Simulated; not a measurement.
A junction of Si and ZnS (zinc blende or diamond type) with the (110) plane, the lattice of Si, an extra in-plane strain of +1 %, plain interfaces has a valence offset of -1.70 eV and a conduction offset of +0.25 eV (ZnS less Si; cell of 7/7 layers).

Plane-wave PAW runs of the program at 420 eV without spin–orbit coupling: superlattices relaxed at PBE give the line-up of the potential, and HSE06 the edges of the strained bulks, on coarser meshes and at the points of PBE's edges. Conduction edges are the lowest valleys, and lattices are PBE's, which mostly lie over measured ones. Materials are held in the type named, stable or not, and perovskites are cubic and untilted by symmetry.

The pair is picked from cases where an offset moves by 0.05 eV or more; larger jumps than 0.2 eV per 1 % of strain, or 0.6 eV, are left out as doubtful line-ups.

How do they change on going to an extra in-plane strain of 0 %, all else kept?

The valence offset stays within 0.05 eV, at -1.70 eV, and the conduction offset moves by +0.06 eV to +0.31 eV.
